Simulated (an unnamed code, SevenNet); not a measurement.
# How the lattice parameter a of GaSe (P-6m2, No. 187) moves with the method

No measured value is used here.

```
level (code)        value (Å)
------------------  ---------
SevenNet-l3i5           3.820
LDA (unnamed code)            3.714
PBE (unnamed code)            3.815
PBE-D4 (unnamed code)         3.762
r²SCAN-D4 (unnamed code)        ___
```

Some entries are withheld; supply them.


- r²SCAN-D4 (unnamed code), value (Å): 3.757

LDA: LDA has no dispersion term either, though it tends to give short spacings of layers, chains or molecules. PBE: the cell comes from a level without a dispersion term, which matters for the spacing of layers, chains or molecules. The unnamed code's density-functional and Hartree–Fock values are scalar-relativistic unless marked +SOC, with PAW data made under PBE.

Machine-learned potentials (SevenNet-l3i5) are trained on DFT data: a solid inside that data is no test of them.
